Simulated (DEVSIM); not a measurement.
DEVSIM, 1D Poisson equation in equilibrium, Boltzmann statistics, complete ionisation; no quantum confinement or tunnelling. Metal contacts follow the ideal Schottky-Mott rule: no Fermi-level pinning, no interface dipoles.

System: Al/Ta2O5/p-Ge capacitor, at 250 K.

| layer (left to right) | material | thickness (nm) | Na (cm⁻³) |
|---|---|---|---|
| 1 | Ta2O5 | 6.80 | - |
| 2 | Ge | 1400 | 1.9e17 |

Metal gate on the left, work function 4.1 eV. Fixed charge at the semiconductor interface 0 cm⁻² (in units of +e); interface traps 8.4e11 cm⁻² eV⁻¹, uniform in energy, neutral level at 0.7 of the gap above the valence band.

This is a model device: material constants are rounded textbook-type values typed into the input, and sizes, dopings and lifetimes were drawn at random. Values at 300 K; Nc and Nv go as T^1.5, mobilities as T to minus their exponent, the gap by Varshni's rule with the affinity fixed.

```csv
parameter,Ta2O5,Ge
gap (eV),4.4,0.664
affinity (eV),3.3,4
permittivity,24,16
Nc (cm⁻³),-,1.04e19
Nv (cm⁻³),-,6e18
Varshni α (eV/K),-,0.000477
Varshni β (K),-,235
```

One input was changed, with this effect: flat-band voltage -0.53 → -0.56 V; threshold voltage (band bending 2φF) little changed (0.10 V); capacitance of the dielectric stack little changed (3.13 μF/cm²); minimum of the low-frequency capacitance 0.325 → 0.467 μF/cm².

Q: Which change was it?
A. gate work function 4.1 → 3.95 eV
B. interface trap density 8.4e+11 → 2e+12 cm^-2 eV^-1
C. fixed charge 0 → 2.25e+12 cm^-2
D. temperature 250 → 350 K
E. Ta2O5 thickness 0.0068 → 0.0082 μm
F. substrate doping 1.9e+17 → 1.9e+16 cm^-3

A: B, interface trap density 8.4e+11 → 2e+12 cm^-2 eV^-1
